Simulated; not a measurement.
TiO2: response to strain

Base system: TiO₂ in the anatase structure (space group I4_1/amd, No. 141).

```
TiO2
1.0
   -1.88489     1.88489     4.77584
    1.88489    -1.88489     4.77584
    1.88489     1.88489    -4.77584
Ti O
2 4
Direct
  0.75000   0.25000   0.50000
  0.00000   0.00000   0.00000
  0.54247   0.04247   0.50000
  0.79247   0.79247   0.00000
  0.20753   0.20753   0.00000
  0.95753   0.45753   0.50000
```

Cartesian axes are those of the cell as printed.

Strains are applied to the cell and any free atomic positions relax.

The values are results of PBEsol, PAW, 420 eV (no SOC), not measurements.

| change | volume per atom | largest internal atomic displacement |
|---|---|---|
| base | 11.31 Å³ | – |
| uniaxial strain ε_zz = +0.60 % | 11.38 Å³ | – |
| uniaxial strain ε_zz = +1.20 % | 11.45 Å³ | 0.014 Å |
| uniaxial strain ε_zz = +1.80 % | 11.52 Å³ | ? |
| uniaxial strain ε_zz = +2.40 % | 11.58 Å³ | 0.027 Å |
| uniaxial strain ε_zz = +3.00 % | 11.65 Å³ | 0.034 Å |

Problem. Complete the table.

Solution. 
- uniaxial strain ε_zz = +1.80 %, largest internal atomic displacement: 0.021 Å

Whether these cells are dynamically stable was not tested. All final runs are without spin polarisation.
